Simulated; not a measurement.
# Migration barriers: interstitial C in epsilon TaN, neutral cell

System: interstitial C in epsilon TaN (neutral cell). Level of theory: PBE, PAW (plane waves to 420 eV).

Cell of 72 host sites held at the relaxed PBE lattice; a 2×2×2 k-point mesh shifted by half a step along c; Fermi-Dirac width 0.10 eV, spin-restricted; finite-size errors left in. Energies are static. Spin-orbit coupling is left out. Sites that were not tried may lie lower.

Barriers: single points on a 3×3×3 k-point mesh shifted by half a step along c at the bands' geometries (they differ from the bands' own by up to 0.26 eV, and are uncertain by about as much).

| Route | Start site over the lowest site run (eV) | Hop (Å) | Forward barrier (eV) | Backward barrier (eV) | Neighbours at the start | Neighbours at the saddle | Saddle order | Forward, on the band's own sampling (eV) |
|---|---|---|---|---|---|---|---|---|
| C moves alone to another site | 0.00 | 2.23 | 1.99 | 1.99 | 4 N at 2.42, 2 N at 2.49; 2 Ta at 2.01, 2 Ta at 2.03 Å | 2 N at 2.10; 2 Ta at 1.95, 2 Ta at 2.19 Å | not checked, on a symmetry element | 2.25 |

Paths come from climbing-image nudged elastic band runs.  A band can be held on a symmetry element, so unchecked saddle points there may be too high.

The whole set of runs took very roughly 2.9 core-hours.
